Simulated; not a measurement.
Given:

```
CELL_PARAMETERS angstrom
      4.39732     0.00000     0.00000
      2.19866     3.80820     0.00000
      2.19866    -1.26940     3.56673
ATOMIC_POSITIONS crystal
  Se 0.50089 0.74955 0.24866
  Cd 0.99911 0.00045 0.00134
```

No spin polarisation.

Calculations: PBE, no spin-orbit coupling, earlier PAW set. Settings: 9×9×9 k-points, 0.05 eV Fermi–Dirac smearing.

Q: Predict the valence-band top at Γ (three highest levels, from the VBM).

A: 0.00, -0.03, -0.03 eV.

Q: Predict the band gap.

A: 0.47 eV.

The cells carry an imposed strain or load. Stability against distortions was not tested. The cell was made from CdSe in the zinc blende structure (space group F-43m, No. 216) by this change: biaxial strain +0.36 %, plane normal [111], relaxed out of plane.
